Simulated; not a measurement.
# (CdTe)4/(HgSe)6 zinc blende (110) superlattice on HgSe

A (110) superlattice of 4 layers of CdTe and 6 of HgSe (both in the zinc blende type), in-plane lattice that of HgSe; the cell holds Cd4Te4Hg6Se6.

The numbers are results of PBE (plane waves to 420 eV, PAW), not measurements. No spin–orbit coupling; with elements this heavy it can move edges by tenths of an eV. Its k-point mesh 7×5×2, Fermi–Dirac width 0.01 eV.

- period = 23.12 Å
- in-plane lattice vector = 4.428 Å
- strain of bulk CdTe held on this lattice, in plane and along the normal = -5.37 and -5.45 %, then +5.40 %
- PBE gap of the superlattice over the mesh and listed points off it = under 0.05 eV
- band offsets = not given, since the middle of a layer isn't like its bulk (the averaged potential bends, or planes rumple or pair)

```yaml
crystal:
  lattice:
    - [4.42790, 0.00000, 0.00000]
    - [0.00000, 6.25722, 0.00000]
    - [0.00000, 0.00000, 23.11648]
  atoms:
    - { symbol: Cd, position: [0.00000, 0.97443, 0.99546] }
    - { symbol: Te, position: [0.50000, 0.25075, 0.99934] }
    - { symbol: Cd, position: [0.50000, 0.47664, 0.10591] }
    - { symbol: Te, position: [0.00000, 0.75249, 0.10344] }
    - { symbol: Cd, position: [0.00000, 0.97664, 0.21007] }
    - { symbol: Te, position: [0.50000, 0.25249, 0.21254] }
    - { symbol: Cd, position: [0.50000, 0.47443, 0.32052] }
    - { symbol: Te, position: [0.00000, 0.75075, 0.31664] }
    - { symbol: Hg, position: [0.00000, 0.00444, 0.41887] }
    - { symbol: Se, position: [0.50000, 0.25336, 0.41899] }
    - { symbol: Hg, position: [0.50000, 0.51018, 0.51375] }
    - { symbol: Se, position: [0.00000, 0.75847, 0.51494] }
    - { symbol: Hg, position: [0.00000, 0.00990, 0.61078] }
    - { symbol: Se, position: [0.50000, 0.25933, 0.60963] }
    - { symbol: Hg, position: [0.50000, 0.50990, 0.70520] }
    - { symbol: Se, position: [0.00000, 0.75933, 0.70635] }
    - { symbol: Hg, position: [0.00000, 0.01018, 0.80223] }
    - { symbol: Se, position: [0.50000, 0.25847, 0.80104] }
    - { symbol: Hg, position: [0.50000, 0.50444, 0.89711] }
    - { symbol: Se, position: [0.00000, 0.75336, 0.89699] }
```
